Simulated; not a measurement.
Consider GaSe in the beta-GaS type structure (space group P6_3/mmc, No. 194; a = 3.7536 Å, c = 16.1179 Å; layered, stacked along the Cartesian z axis). Axes: x lies along a and z along c of the hexagonal cell.

Structures relaxed with r2SCAN+rVV10 (plane waves to 500 eV, PAW, no spin-orbit coupling).

Base:

Simulated powder pattern, Cu Kα1, λ = 1.54056 Å (kinematic, ideal powder, no thermal factors, no anomalous dispersion; the 14 strongest lines at most, above 2 %, up to 2θ = 90°):

```
2θ (°)  I/Imax (%)       hkl
------  ----------  --------
10.97           16     (002)
22.04           67     (004)
27.41           82     (100)
32.16          100     (103)
35.45           29     (104)
39.33           17     (105)
48.40           97     (107)
48.46           67     (110)
53.84           34     (114)
56.58           10     (200)
59.36           17     (203)
70.43           12  (1 0 11)
70.91           30     (207)
80.05           14     (213)
```

After one change:

Simulated powder pattern, Cu Kα1, λ = 1.54056 Å (kinematic, ideal powder, no thermal factors, no anomalous dispersion; the 14 strongest lines at most, above 2 %, up to 2θ = 90°):

| 2θ (°) | I/Imax (%) |
|---|---|
| 10.97 | 24 |
| 22.04 | 100 |
| 27.41 | 40 |
| 27.76 | 82 |
| 32.16 | 53 |
| 32.45 | 99 |
| 35.72 | 29 |
| 39.58 | 18 |
| 48.40 | 50 |
| 48.61 | 97 |
| 48.67 | 67 |
| 49.30 | 32 |
| 54.04 | 34 |
| 71.58 | 30 |

Problem. Name the change that was made.
A) uniaxial strain ε_xx = −1.60 %
B) biaxial strain −2.04 %, plane normal [001], relaxed out of plane
C) isotropic strain +1.96 %
D) isotropic strain +2.81 %

Solution. A, uniaxial strain ε_xx = −1.60 %. Its volume per atom is 24.19 Å³ against 24.58 Å³, and its space group is Cmcm (No. 63).

Stability against distortions was not tested.

The program is a quantum-chemistry and plane-wave code.
